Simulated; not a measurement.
## MgB₄ (Pnma, No. 62)

All values below come from PBE-D3(BJ) (PAW).

Run with plane-wave cutoff 500 eV, scalar-relativistic PAW data made under PBE.

Cell: relaxed at this level.

```
Quantity                           Result
---------------------------  ------------
equilibrium volume per atom  8.70 Å³/atom
```
